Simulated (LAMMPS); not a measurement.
System: a symmetric tilt boundary about [001] in Pd (fcc), boundary plane (430) of one grain on (4-30) of the other.

Computed with classical force field (static), pair style eam, the elements' _u3.eam files (universal-3 set of Foiles, Baskes and Daw); code LAMMPS.

| Quantity | Value |
|---|---|
| boundary energy (lowest found) | 0.628 J/m² |
| excess volume | 0.14 Å |
| Σ | 25 |
| rotation about the axis | 73.74 ° |
| disorientation (full cubic symmetry) | 16.26 ° |
| largest excess energy of an atom | 0.34 eV |
| lattice constant at 0 K | 3.890 Å |
| cost | roughly 30 core-seconds |

Potential: the _u3.eam files of the LAMMPS distribution; the Cu file's header cites Foiles et al, Phys Rev B, 33, 7983 (1986).
